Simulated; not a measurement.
Start of a relaxation of Zn(O,S) alloy cell Zn8O7S (wurtzite start), prepared with a machine-learned potential:

```xyz
16
Lattice="6.7231 0.0000 0.0000 0.0000 5.8206 -0.0011 0.0000 -0.0010 5.4147" Properties=species:S:1:pos:R:3 pbc="T T T"
Zn     0.0000     2.0094     0.0280
Zn     3.3616     1.6473     0.0385
Zn     1.4877     4.9607     0.0581
Zn     5.2354     4.9607     0.0581
Zn     1.6568     0.9787     2.7273
Zn     5.0663     0.9787     2.7273
Zn     3.3616     3.8707     2.3822
Zn     0.0000     3.8749     2.7270
O      0.0000     1.9613     2.0601
O      3.3616     1.8406     2.0430
O      1.6173     4.8874     2.0540
O      5.1058     4.8874     2.0540
O      1.5940     0.9882     4.7475
O      5.1291     0.9882     4.7475
S      3.3616     3.8525     4.7503
O      0.0000     3.8711     4.7342
```

The numbers are results of PBE (plane waves to 420 eV, PAW), not measurements. Spin–orbit coupling is left out. Its k-point mesh 3×4×4, Fermi–Dirac width 0.01 eV.

Held fixed: nothing of the cell; free forces relaxed under 0.03 eV/Å.

What does it relax into, and how much energy is released?

The energy falls by 0.021 eV, and the end has space group Pm, which the start had and the run cannot lower.

```xyz
16
Lattice="6.7028 0.0000 0.0000 0.0000 5.7928 -0.0065 0.0000 -0.0060 5.4072" Properties=species:S:1:pos:R:3 pbc="T T T"
Zn     0.0000     1.9977     0.0376
Zn     3.3514     1.6656     0.0315
Zn     1.5015     4.9250     0.0436
Zn     5.2013     4.9250     0.0436
Zn     1.6566     0.9712     2.7330
Zn     5.0462     0.9712     2.7330
Zn     3.3514     3.8503     2.3773
Zn     0.0000     3.8589     2.7286
O      0.0000     1.9483     2.0652
O      3.3514     1.8340     2.0317
O      1.6166     4.8593     2.0351
O      5.0862     4.8593     2.0351
O      1.5974     0.9744     4.7531
O      5.1055     0.9744     4.7531
S      3.3514     3.8325     4.7040
O      0.0000     3.8531     4.7366
```
